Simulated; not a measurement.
Start from MgS in the rock salt structure (space group Fm-3m, No. 225; a = 5.2297 Å). Axes: x, y, z lie along the cube axes.

Computed with PBE, scalar-relativistic without spin-orbit coupling.

Strains are applied to the cell and any free atomic positions relax.

One change was made to it. Results:

| quantity | base | after |
|---|---|---|
| pressure (mean of the normal stresses, compression positive) | 0.00 GPa | 2.08 GPa |
| valence-band top at Γ (three highest levels, from the VBM) | 0.00, 0.00, 0.00 eV | 0.00, 0.00, -0.12 eV |

What was done to the base?
A. uniaxial strain ε_zz = −2.50 %
B. uniaxial strain ε_zz = −1.50 %
C. uniaxial strain ε_zz = −2.00 %
D. uniaxial strain ε_zz = −3.00 %

A, uniaxial strain ε_zz = −2.50 %. For comparison, the valence-band top at Γ in the other runs: uniaxial strain ε_zz = −3.00 % gives 0.00, 0.00, -0.14 eV; uniaxial strain ε_zz = −1.50 % gives 0.00, 0.00, -0.07 eV; uniaxial strain ε_zz = −2.00 % gives 0.00, 0.00, -0.09 eV.

The levels and masses belong to the bands next to the band gap. Whether these cells are dynamically stable was not tested.
